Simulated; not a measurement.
Data:

```
CELL_PARAMETERS angstrom
      3.12862     0.00000     0.00000
      0.00000     3.12862     0.00907
      0.00000     0.00907     3.12862
ATOMIC_POSITIONS crystal
  Zn 0.50000 0.50000 0.50000
  Au 0.00000 0.00000 0.00000
```

No spin polarisation.

Method: Kohn–Sham DFT with the PBEsol functional, run with PAW and 420 eV plane waves, no spin-orbit coupling. Settings: 18×18×18 k-points, 0.1 eV Fermi–Dirac smearing.

Q: Predict the stress and band gap.

A: 
- Stress (xx, yy, zz, yz, xz, xy; compression positive) = (0.0, 0.0, 0.0, -0.3, 0.0, 0.0) GPa
- Band gap = zero

The cells carry an imposed strain or load. Whether these cells are dynamically stable was not tested. The cell was made from ZnAu in the CsCl type structure (space group Pm-3m, No. 221) by this change: tensor shear ε_yz = +0.29 %.
